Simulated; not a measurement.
A structure of BN 3C slid on a glide plane off equilibrium:

```yaml
crystal:
  lattice:
    - [2.56305, 0.00000, 0.00000]
    - [-1.28153, 2.21967, 0.00000]
    - [1.02522, 0.00000, 12.55633]
  atoms:
    - { symbol: B, position: [0.00000, 0.00000, 0.00000] }
    - { symbol: N, position: [0.95000, 0.00000, 0.12500] }
    - { symbol: B, position: [0.26667, 0.66667, 0.16667] }
    - { symbol: N, position: [0.21667, 0.66667, 0.29167] }
    - { symbol: B, position: [0.53333, 0.33334, 0.33333] }
    - { symbol: N, position: [0.48333, 0.33334, 0.45833] }
    - { symbol: B, position: [0.80000, 0.00000, 0.50000] }
    - { symbol: N, position: [0.75000, 0.00000, 0.62500] }
    - { symbol: B, position: [0.06667, 0.66667, 0.66667] }
    - { symbol: N, position: [0.01667, 0.66667, 0.79167] }
    - { symbol: B, position: [0.33333, 0.33334, 0.83333] }
    - { symbol: N, position: [0.28333, 0.33334, 0.95833] }
```

These are PBE (plane waves to 420 eV, PAW) values and carry that method's errors. No spin–orbit coupling. Its k-point mesh 9×9×2, Fermi–Dirac width 0.01 eV.

What forces act on the atoms (eV/Å, in the order given)?


```
atom       Fx       Fy       Fz
----  -------  -------  -------
B1    -19.113  -52.490   40.113
N2     -0.380   -1.309    0.328
B3      0.037   -0.022   -0.092
N4     -0.022   -0.063    0.029
B5      0.003    0.012   -0.025
N6     -0.002   -0.005    0.027
B7      0.001    0.001   -0.026
N8      0.000    0.001    0.029
B9      0.006    0.004   -0.026
N10     0.013    0.047    0.103
B11     0.132    0.441    0.068
N12    19.324   53.383  -40.527
```
